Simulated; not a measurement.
Start of a relaxation of (GaP)15/(InP)3 zinc blende (001) superlattice on GaP:

```yaml
crystal:
  lattice:
    - [3.89389, 0.00000, 0.00000]
    - [0.00000, 3.89389, 0.00000]
    - [0.00000, 0.00000, 50.69065]
  atoms:
    - { symbol: Ga, position: [0.00000, 0.00000, 0.00000] }
    - { symbol: P, position: [0.50000, 0.00000, 0.02715] }
    - { symbol: Ga, position: [0.50000, 0.50000, 0.05430] }
    - { symbol: P, position: [0.00000, 0.50000, 0.08145] }
    - { symbol: Ga, position: [0.00000, 0.00000, 0.10860] }
    - { symbol: P, position: [0.50000, 0.00000, 0.13575] }
    - { symbol: Ga, position: [0.50000, 0.50000, 0.16290] }
    - { symbol: P, position: [0.00000, 0.50000, 0.19005] }
    - { symbol: Ga, position: [0.00000, 0.00000, 0.21720] }
    - { symbol: P, position: [0.50000, 0.00000, 0.24435] }
    - { symbol: Ga, position: [0.50000, 0.50000, 0.27150] }
    - { symbol: P, position: [0.00000, 0.50000, 0.29865] }
    - { symbol: Ga, position: [0.00000, 0.00000, 0.32579] }
    - { symbol: P, position: [0.50000, 0.00000, 0.35294] }
    - { symbol: Ga, position: [0.50000, 0.50000, 0.38009] }
    - { symbol: P, position: [0.00000, 0.50000, 0.40724] }
    - { symbol: Ga, position: [0.00000, 0.00000, 0.43439] }
    - { symbol: P, position: [0.50000, 0.00000, 0.46154] }
    - { symbol: Ga, position: [0.50000, 0.50000, 0.48869] }
    - { symbol: P, position: [0.00000, 0.50000, 0.51584] }
    - { symbol: Ga, position: [0.00000, 0.00000, 0.54299] }
    - { symbol: P, position: [0.50000, 0.00000, 0.57014] }
    - { symbol: Ga, position: [0.50000, 0.50000, 0.59729] }
    - { symbol: P, position: [0.00000, 0.50000, 0.62444] }
    - { symbol: Ga, position: [0.00000, 0.00000, 0.65159] }
    - { symbol: P, position: [0.50000, 0.00000, 0.67874] }
    - { symbol: Ga, position: [0.50000, 0.50000, 0.70589] }
    - { symbol: P, position: [0.00000, 0.50000, 0.73304] }
    - { symbol: Ga, position: [0.00000, 0.00000, 0.76019] }
    - { symbol: P, position: [0.50000, 0.00000, 0.78734] }
    - { symbol: In, position: [0.50000, 0.50000, 0.81826] }
    - { symbol: P, position: [0.00000, 0.50000, 0.84917] }
    - { symbol: In, position: [0.00000, 0.00000, 0.88009] }
    - { symbol: P, position: [0.50000, 0.00000, 0.91101] }
    - { symbol: In, position: [0.50000, 0.50000, 0.94193] }
    - { symbol: P, position: [0.00000, 0.50000, 0.97285] }
```

Calculation: PBE (plane waves to 420 eV, PAW). No spin–orbit coupling. Its k-point mesh 6×6×1, Fermi–Dirac width 0.01 eV.

Held fixed: cell quantities a, b, angles; free forces relaxed under 0.02 eV/Å.

Q: What does it relax into, and how much energy is released?

A: The energy falls by 0.040 eV, and the end has space group P-4m2, which the start had and the run cannot lower.

```yaml
crystal:
  lattice:
    - [3.89389, 0.00000, 0.00000]
    - [0.00000, 3.89389, 0.00000]
    - [0.00000, 0.00000, 50.88830]
  atoms:
    - { symbol: Ga, position: [0.00000, 0.00000, 0.00163] }
    - { symbol: P, position: [0.50000, 0.00000, 0.02869] }
    - { symbol: Ga, position: [0.50000, 0.50000, 0.05571] }
    - { symbol: P, position: [0.00000, 0.50000, 0.08274] }
    - { symbol: Ga, position: [0.00000, 0.00000, 0.10976] }
    - { symbol: P, position: [0.50000, 0.00000, 0.13678] }
    - { symbol: Ga, position: [0.50000, 0.50000, 0.16381] }
    - { symbol: P, position: [0.00000, 0.50000, 0.19084] }
    - { symbol: Ga, position: [0.00000, 0.00000, 0.21787] }
    - { symbol: P, position: [0.50000, 0.00000, 0.24490] }
    - { symbol: Ga, position: [0.50000, 0.50000, 0.27194] }
    - { symbol: P, position: [0.00000, 0.50000, 0.29898] }
    - { symbol: Ga, position: [0.00000, 0.00000, 0.32602] }
    - { symbol: P, position: [0.50000, 0.00000, 0.35305] }
    - { symbol: Ga, position: [0.50000, 0.50000, 0.38009] }
    - { symbol: P, position: [0.00000, 0.50000, 0.40713] }
    - { symbol: Ga, position: [0.00000, 0.00000, 0.43417] }
    - { symbol: P, position: [0.50000, 0.00000, 0.46121] }
    - { symbol: Ga, position: [0.50000, 0.50000, 0.48825] }
    - { symbol: P, position: [0.00000, 0.50000, 0.51528] }
    - { symbol: Ga, position: [0.00000, 0.00000, 0.54232] }
    - { symbol: P, position: [0.50000, 0.00000, 0.56935] }
    - { symbol: Ga, position: [0.50000, 0.50000, 0.59638] }
    - { symbol: P, position: [0.00000, 0.50000, 0.62341] }
    - { symbol: Ga, position: [0.00000, 0.00000, 0.65043] }
    - { symbol: P, position: [0.50000, 0.00000, 0.67745] }
    - { symbol: Ga, position: [0.50000, 0.50000, 0.70448] }
    - { symbol: P, position: [0.00000, 0.50000, 0.73150] }
    - { symbol: Ga, position: [0.00000, 0.00000, 0.75855] }
    - { symbol: P, position: [0.50000, 0.00000, 0.78532] }
    - { symbol: In, position: [0.50000, 0.50000, 0.81710] }
    - { symbol: P, position: [0.00000, 0.50000, 0.84858] }
    - { symbol: In, position: [0.00000, 0.00000, 0.88009] }
    - { symbol: P, position: [0.50000, 0.00000, 0.91161] }
    - { symbol: In, position: [0.50000, 0.50000, 0.94309] }
    - { symbol: P, position: [0.00000, 0.50000, 0.97487] }
```
